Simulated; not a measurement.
A geometry from early in the relaxation of the (111)B surface of zinc-blende GaAs, As-terminated, H on every top atom (bottom of the slab: 3 H on 4 bottom sites).

```xyz
39
Lattice="8.1256 0.0000 0.0000 -4.0628 7.0370 0.0000 0.0000 0.0000 30.0000" Properties=species:S:1:pos:R:3 pbc="T T T"
Ga     2.0139     1.1829     9.5958
Ga     6.1117     1.1829     9.5958
Ga     0.0000     4.6711     9.5958
Ga     4.0628     4.6913     9.8195
As     0.0000     2.3457    10.4907
As     4.0628     2.2932    10.4679
As    -1.9859     5.8904    10.4679
As     1.9859     5.8904    10.4679
Ga     0.0000     2.3457    12.9417
Ga     4.0628     2.3457    12.9417
Ga    -2.0314     5.8641    12.9417
Ga     2.0314     5.8641    12.9417
As     0.0000     0.0000    13.7710
As     4.0628     0.0000    13.7710
As    -2.0314     3.5185    13.7710
As     2.0314     3.5185    13.7710
Ga     0.0000     0.0003    16.2479
Ga     4.0628     0.0000    16.2517
Ga    -2.0312     3.5183    16.2479
Ga     2.0312     3.5183    16.2479
As     2.0306     1.1733    17.1160
As     6.0949     1.1733    17.1160
As     0.0000     4.6904    17.1160
As     4.0628     4.6913    17.1173
Ga     2.0268     1.1755    19.5804
Ga     6.0988     1.1755    19.5804
Ga     0.0000     4.6860    19.5804
Ga     4.0628     4.6913    19.5821
As     0.0000     2.3457    20.3802
As     4.0628     2.3426    20.3637
As    -2.0287     5.8657    20.3637
As     2.0287     5.8657    20.3637
H      2.0279     1.1748     8.0235
H      6.0976     1.1748     8.0235
H      0.0000     4.6873     8.0235
H      0.0000     2.3457    21.9178
H      4.0628     2.3466    21.9001
H     -2.0323     5.8636    21.9001
H      2.0323     5.8636    21.9001
```

Set-up: 39 atoms, 13.9 Å thick at the start with caps and adatoms (thin: gaps and levels are the slab's own); mesh 3x3x1; 0.025 eV smearing; dipole correction on; one frame; start symmetry kept, larger cells not searched; spin-polarised, no spin-orbit, no U.

Question: Which of the free atoms feel forces over three tenths of the largest with PBE, and what are they? Held atoms (counted from 1): 9, 10, 11, 12, 13, 14, 15, 16.

Answer: 

```
atom  Fx (eV/Å)     Fy     Fz
----  ---------  -----  -----
Ga4        0.00   0.00   0.44
Ga1       -0.11   0.07  -0.13
Ga2        0.11   0.07  -0.13
Ga3        0.00  -0.13  -0.13
H37        0.00  -0.01  -0.14
H38        0.01   0.00  -0.14
H39       -0.01   0.00  -0.14
```
